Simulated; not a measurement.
AlP (R3m): band-edge transport data

Given:

```
CELL_PARAMETERS angstrom
     -0.01361     2.72906     2.72906
      2.72906    -0.01361     2.72906
      2.72906     2.72906    -0.01361
ATOMIC_POSITIONS crystal
  Al 0.00037 0.00037 0.00037
  P  0.74963 0.74963 0.74963
```

Computed with r2SCAN with spin-orbit coupling, rigid bands (plane waves, PAW). Condition of this run: uniaxial stress along [111] of 1 GPa (compression positive) (the target of the relaxation). Cell: cell and atoms relaxed with r2SCAN, then loaded as said.

```
Quantity                                                                                                                                                       Value
---------------------------------------------------------------------------------------------------------------------------------------  ---------------------------
band gap                                                                                                                                                     1.87 eV
electron conductivity mass (300 K, dilute)                                                                                                                   0.34 mₑ
hole conductivity mass (300 K, dilute)                                                                                                                       0.61 mₑ
effective density of states N_c (300 K)                                                                                                                  1.7e19 cm⁻³
effective density of states N_v (300 K)                                                                                                                  2.7e19 cm⁻³
density-of-states mass, electrons                                                                                                                            0.78 mₑ
density-of-states mass, holes                                                                                                                                1.06 mₑ
Seebeck coefficient, n-type 1e19 cm⁻³, 300 K                                                                                                               -264 μV/K
best n-type power factor at 300 K for τ = 10 fs (best axis; densities from 1e16 to 1e21 cm⁻³ tried, whether or not they can be reached)  7.9 μW/(cm·K²) at 1e20 cm⁻³
Seebeck coefficient, p-type 1e19 cm⁻³, 300 K                                                                                                                373 μV/K
best p-type power factor at 300 K for τ = 10 fs (best axis; densities from 1e16 to 1e21 cm⁻³ tried, whether or not they can be reached)   22 μW/(cm·K²) at 3e20 cm⁻³
```

Rigid bands; masses and Seebeck coefficients take one relaxation time τ for all states and one kind of carrier; polarons and phonon drag are left out.
